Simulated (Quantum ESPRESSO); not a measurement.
# Worked example: self-consistent single point of ZnCu2SnS4 (I-4, 8 atoms in the cell) in Quantum ESPRESSO

Method: PBEsol, PSlibrary PAW (PBE) pseudopotentials (plane waves; Quantum ESPRESSO).

Input as run:

```fortran
&CONTROL
  calculation = 'scf'
  prefix = 'run'
  outdir = './work'
  pseudo_dir = './'
  tprnfor = .true.
  tstress = .true.
/
&SYSTEM
  ibrav = 0
  nat = 8
  ntyp = 4
  ecutwfc = 55
  ecutrho = 330
  occupations = 'smearing'
  smearing = 'methfessel-paxton'
  degauss = 0.0099958
  input_dft = 'pbesol'
/
&ELECTRONS
  conv_thr = 1.0d-10
  mixing_beta = 0.5
/
ATOMIC_SPECIES
Zn    65.3800  Zn.pbe-dn-kjpaw_psl.1.0.0.UPF
Cu    63.5460  Cu.pbe-dn-kjpaw_psl.1.0.0.UPF
Sn   118.7100  Sn.pbe-dn-kjpaw_psl.1.0.0.UPF
S     32.0600  S.pbe-n-kjpaw_psl.1.0.0.UPF
CELL_PARAMETERS {angstrom}
  -2.7541080000     2.7541080000     5.5091530000
   2.7541080000    -2.7541080000     5.5091530000
   2.7541080000     2.7541080000    -5.5091530000
ATOMIC_POSITIONS {alat}
Zn    0.0000000000    0.4082019964    0.4082714355
Cu    0.0000000000    0.0000000000    0.0000000000
Cu    0.4082019964    0.0000000000    0.4082714355
Sn    0.0000000000    0.0000000000    0.8165428710
S     0.1977738673    0.1921243516    0.2106517299
S     0.1921243516    0.6186301256   -0.2106517299
S     0.2104281292    0.2160776448    1.0271946009
S     0.2160776448   -0.2104281292    0.6058911411
K_POINTS {automatic}
5 5 5  1 1 1
```

Output, abridged:

```
     file Zn.pbe-dn-kjpaw_psl.1.0.0.UPF: wavefunction(s)  4S 3D renormalized
     file Cu.pbe-dn-kjpaw_psl.1.0.0.UPF: wavefunction(s)  4S 3D renormalized
     file Sn.pbe-dn-kjpaw_psl.1.0.0.UPF: wavefunction(s)  5S 5P 4D renormalized
     file S.pbe-n-kjpaw_psl.1.0.0.UPF: wavefunction(s)  3S 3P renormalized

     Message from routine setup:
     using ibrav=0 with symmetry is DISCOURAGED, use correct ibrav instead
     G-vector sticks info
     --------------------
     sticks:   dense  smooth     PW     G-vecs:    dense   smooth      PW
     Sum        4019    2687    841               114117    62125   10991

     bravais-lattice index     =            0
     lattice parameter (alat)  =      12.7498  a.u.
     unit-cell volume          =    1127.9851 (a.u.)^3
     number of atoms/cell      =            8
     number of atomic types    =            4
     number of electrons       =        72.00
     number of Kohn-Sham states=           43
     kinetic-energy cutoff     =      55.0000  Ry
     charge density cutoff     =     330.0000  Ry
     scf convergence threshold =      1.0E-10
     mixing beta               =       0.5000
     number of iterations used =            8  plain     mixing
     Exchange-correlation= PBESOL
                           (   1   4  10   8   0   0   0)

     crystal axes: (cart. coord. in units of alat)
               a(1) = (  -0.408202   0.408202   0.816543 )
               a(2) = (   0.408202  -0.408202   0.816543 )
               a(3) = (   0.408202   0.408202  -0.816543 )

     reciprocal axes: (cart. coord. in units 2 pi/alat)
               b(1) = (  0.000000  1.224884  0.612338 )
               b(2) = (  1.224884  0.000000  0.612338 )
               b(3) = (  1.224884  1.224884  0.000000 )

     ./Zn.pbe-dn-kjpaw_psl.1.0.0.UPF
     Pseudo is Projector augmented-wave + core cor, Zval = 12.0
     Shape of augmentation charge: PSQ
     Using radial grid of 1201 points,  6 beta functions with:
     Q(r) pseudized with 0 coefficients

     ./Cu.pbe-dn-kjpaw_psl.1.0.0.UPF
     Pseudo is Projector augmented-wave + core cor, Zval = 11.0
     Shape of augmentation charge: PSQ
     Using radial grid of 1199 points,  6 beta functions with:
     Q(r) pseudized with 0 coefficients

     ./Sn.pbe-dn-kjpaw_psl.1.0.0.UPF
     Pseudo is Projector augmented-wave + core cor, Zval = 14.0
     Shape of augmentation charge: PSQ
     Using radial grid of 1243 points,  6 beta functions with:
     Q(r) pseudized with 0 coefficients

     ./S.pbe-n-kjpaw_psl.1.0.0.UPF
     Pseudo is Projector augmented-wave + core cor, Zval =  6.0
     Shape of augmentation charge: PSQ
     Using radial grid of 1151 points,  6 beta functions with:
     Q(r) pseudized with 0 coefficients

     atomic species   valence    mass     pseudopotential
     Zn               12.00    65.38000     Zn( 1.00)
     Cu               11.00    63.54600     Cu( 1.00)
     Sn               14.00   118.71000     Sn( 1.00)
     S                 6.00    32.06000     S ( 1.00)

      4 Sym. Ops. (no inversion) found

   Cartesian axes

     site n.     atom                  positions (alat units)
         1        Zn     tau(   1) = (   0.0000000   0.4082020   0.4082714  )
         2        Cu     tau(   2) = (   0.0000000   0.0000000   0.0000000  )
         3        Cu     tau(   3) = (   0.4082020   0.0000000   0.4082714  )
         4        Sn     tau(   4) = (   0.0000000   0.0000000   0.8165429  )
         5        S      tau(   5) = (   0.1977739   0.1921244   0.2106517  )
         6        S      tau(   6) = (   0.1921244   0.6186301  -0.2106517  )
         7        S      tau(   7) = (   0.2104281   0.2160776   1.0271946  )
         8        S      tau(   8) = (   0.2160776  -0.2104281   0.6058911  )

     number of k points=    21  Methfessel-Paxton smearing, width (Ry)=  0.0100
                       cart. coord. in units 2pi/alat
        k(    1) = (   0.2449768   0.2449768   0.1224675), wk =   0.1280000
        k(    2) = (   0.4899535   0.4899535   0.1224675), wk =   0.1280000
        k(    3) = (   0.0000000   0.0000000   0.1224675), wk =   0.0320000
   [... 18 lines left out ...]

     Dense  grid:   114117 G-vectors     FFT dimensions: (  75,  75,  75)

     Smooth grid:    62125 G-vectors     FFT dimensions: (  64,  64,  64)

     Initial potential from superposition of free atoms

     starting charge      71.9945, renormalised to      72.0000

     Self-consistent Calculation

     iteration #  1     ecut=    55.00 Ry     beta= 0.50
     Davidson diagonalization with overlap
     ethr =  1.00E-02,  avg # of iterations =  3.8

     Threshold (ethr) on eigenvalues was too large:
     Diagonalizing with lowered threshold

     Davidson diagonalization with overlap
     ethr =  3.55E-04,  avg # of iterations =  5.0

     total energy              =   -1358.69390818 Ry
     estimated scf accuracy    <       0.23482581 Ry

     iteration #  2     ecut=    55.00 Ry     beta= 0.50
     Davidson diagonalization with overlap
     ethr =  3.26E-04,  avg # of iterations =  4.0

     total energy              =   -1358.73328655 Ry
     estimated scf accuracy    <       0.08278076 Ry

     iteration #  3     ecut=    55.00 Ry     beta= 0.50
     Davidson diagonalization with overlap
     ethr =  1.15E-04,  avg # of iterations =  2.2

     total energy              =   -1358.74711614 Ry
     estimated scf accuracy    <       0.05358368 Ry

   [... 8 blocks of this kind left out ...]

     iteration # 12     ecut=    55.00 Ry     beta= 0.50
     Davidson diagonalization with overlap
     ethr =  3.20E-12,  avg # of iterations =  2.8

     total energy              =   -1358.75560074 Ry
     estimated scf accuracy    <          2.7E-10 Ry

     iteration # 13     ecut=    55.00 Ry     beta= 0.50
     Davidson diagonalization with overlap
     ethr =  3.77E-13,  avg # of iterations =  3.4

     End of self-consistent calculation

          k = 0.2450 0.2450 0.1225 (  7768 PWs)   bands (ev):

   -15.3110 -15.3070 -15.3070 -15.2435 -15.2388  -7.1844  -6.1660  -6.0984
    -6.0429  -0.9981  -0.1265  -0.1105  -0.0852  -0.0464   0.0268   1.1351
     1.5979   2.1925   2.3170   2.6243   2.9751   3.1517   3.2628   3.4389
     3.7429   3.8180   4.8934   5.0129   5.0748   5.1547   5.2574   5.4741
     5.6033   5.8559   6.4922   6.6514   7.7150   9.4282   9.6973  10.0929
    10.4623  11.4388  11.7445

          k = 0.4900 0.4900 0.1225 (  7761 PWs)   bands (ev):

   -15.3115 -15.3072 -15.3071 -15.2428 -15.2385  -6.7694  -6.3583  -6.2485
    -6.1594  -1.0805  -0.1548  -0.1069  -0.0414  -0.0118   0.0060   0.7872
     1.2825   1.7266   2.3801   2.9798   3.2227   3.3006   3.3794   3.6451
     3.7453   3.9397   4.9723   5.0185   5.0912   5.1863   5.5655   5.6555
     5.8536   5.9951   6.2350   6.4806   7.5860   9.3092   9.7636  10.3620
    10.8631  11.4474  11.8283

   [... 19 blocks of this kind left out ...]

     the Fermi energy is     7.0145 ev

!    total energy              =   -1358.75560074 Ry
     estimated scf accuracy    <          4.4E-11 Ry
     smearing contrib. (-TS)   =       0.00003181 Ry
     internal energy E=F+TS    =   -1358.75563255 Ry

     The total energy is F=E-TS. E is the sum of the following terms:
     one-electron contribution =    -270.30528629 Ry
     hartree contribution      =     201.76199526 Ry
     xc contribution           =    -202.91247533 Ry
     ewald contribution        =    -363.44146659 Ry
     one-center paw contrib.   =    -723.85839960 Ry

     convergence has been achieved in  13 iterations

     Forces acting on atoms (cartesian axes, Ry/au):

     atom    1 type  1   force =     0.00000000    0.00000000    0.00000000
     atom    2 type  2   force =     0.00000000    0.00000000    0.00000000
     atom    3 type  2   force =    -0.00000000    0.00000000   -0.00000000
     atom    4 type  3   force =     0.00000000    0.00000000    0.00000000
     atom    5 type  4   force =    -0.00141296   -0.00439728    0.00226334
     atom    6 type  4   force =    -0.00439728    0.00141296   -0.00226334
     atom    7 type  4   force =     0.00141296    0.00439728    0.00226334
     atom    8 type  4   force =     0.00439728   -0.00141296   -0.00226334

     Total force =     0.010287     Total SCF correction =     0.000007

          total   stress  (Ry/bohr**3)                   (kbar)     P=      -52.71
  -0.00035704  -0.00000000   0.00000000          -52.52       -0.00        0.00
   0.00000000  -0.00035704   0.00000000            0.00      -52.52        0.00
   0.00000000   0.00000000  -0.00036089            0.00        0.00      -53.09

   JOB DONE.
```

The run converged in 13 iterations.

The starting cell comes from a database of computed structures (which also holds hypothetical and non-ambient phases and stackings), without a prior relaxation at this level. Its lattice was rescaled by a random factor within 2.5 % of one. With a pressure of about -5 GPa the cell is away from its equilibrium volume at this level.

Cost on one core of a shared machine: roughly 5 min.
